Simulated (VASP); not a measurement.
MgO: transverse stress against strain

MgO (rock salt, Fm-3m, 9.227 Å³/atom and stress up to 0.22 GPa in the relaxed cell, cube axes along x, y and z) under a strain ε along a cube axis (axis z), the other axes held. r2SCAN in VASP (plane waves, PAW), 600 eV, 12×12×12 Γ-centred mesh, Gaussian smearing 0.05 eV; ions are relaxed, or left where forces stay under 0.02 eV/Å, within the symmetry of each cell. Stress is positive for a compressed cell.

Here s stands for strain and y for stress xx.

| strain (%) | stress xx (GPa) |
|---|---|
| -3.00 | ? |
| -1.50 | 1.27 |
| -1.00 | 0.76 |
| -0.50 | 0.27 |
| 0.00 | -0.22 |
| 0.50 | -0.69 |
| 1.00 | -1.16 |
| 1.50 | -1.61 |

### Question
Fit y against s with a straight line, and predict the withheld value at s = -3.00.

### Answer
Means: s 0, y -0.197. About the means, the sum of products is -6.7200 and the sum of squares of s is 7.0000; the slope is their ratio. Least squares gives y = -0.197 - 0.9600·s. Residuals (row less fit): 0.027, -0.003, -0.013, -0.023, -0.013, -0.003, 0.027; standard error 0.022 (degrees of freedom: 5). The slope gives the elastic constant C12 = 96.0 ± 0.8 GPa (± standard error of the fit, which holds the terms cut off). At the withheld row, y = -0.197 - 0.9600 × (-3.0) = 2.683 GPa. The calculation gives 2.84 GPa, 0.157 GPa above the prediction (3.5 % of the range of y in the table). The row lies outside the fitted rows, so this is an extrapolation. From the scatter of the fitted rows alone, a prediction at this place has a standard error of 0.034 GPa, so the miss is 4.6 times that.

A polynomial of degree 2 through the 12 other runs of the series gives 2.84 there, so most of the miss is curvature that the fit leaves out. Rows are the converged runs of the series near zero and its far end, less any whose ions stayed unrelaxed beside relaxed ones; series whose fitted rows scatter by over a few per cent of the range, as at a crossing or softening among them, aren't shown in this form. Most that stay on the fit to the last digits aren't either.
